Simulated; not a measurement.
Start of a relaxation of a free zigzag chain of Ti atoms:

```yaml
crystal:
  lattice:
    - [12.50000, 0.00000, 0.00000]
    - [0.00000, 11.00000, 0.00000]
    - [0.00000, 0.00000, 3.91000]
  atoms:
    - { symbol: Ti, position: [0.44940, 0.50000, 0.00000], spin: 1.0 }
    - { symbol: Ti, position: [0.55060, 0.50000, 0.50000], spin: 1.0 }
```

Method: PBE (plane waves to 420 eV, PAW). Mesh 1×1×78. Collinear spin, started with parallel moments. It repeats along c; a and b span vacuum. A hypothetical model. No Hubbard term is applied. Fermi–Dirac width 0.02 eV. Atoms and the period are free.

Question: What does it relax into?

Answer: A zigzag with a shorter period and a wider spread across the axis. It keeps a small moment of 0.34 μB a period.

```yaml
crystal:
  lattice:
    - [12.50000, 0.00000, 0.00000]
    - [0.00000, 11.00000, 0.00000]
    - [0.00000, 0.00000, 2.62165]
  atoms:
    - { symbol: Ti, position: [0.41771, 0.50000, 0.00000] }
    - { symbol: Ti, position: [0.58229, 0.50000, 0.50000] }
```
